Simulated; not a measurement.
Take SnSe₂ in the CdI2 type structure (space group P-3m1, No. 164; a = 3.7936 Å, c = 5.7438 Å; layered, stacked along the Cartesian z axis) as the base. Axes: x lies along a and z along c of the hexagonal cell.

The values are results of DFT with PBEsol-D3(BJ), PAW potentials and a 420 eV plane-wave cutoff, scalar-relativistic without spin-orbit coupling, not measurements.

Before the change:

```
Quantity    Value
--------  -------
Pressure  0.0 GPa
```

One thing is altered: uniaxial strain ε_zz = +1.50 %, all other strain components held at zero, atoms relaxed at fixed cell.

Task: Predict the new pressure.

Result: The pressure (mean of the normal stresses, compression positive) goes from zero to -0.5 GPa.

Task: Estimate the effect on the energy relative to the base.

Result: The energy grows by 0.7 meV/atom.

No phonon test of stability was made. The final runs are not spin-polarised. Gaps under 0.05 eV, about the width of the smearing, are given as zero.
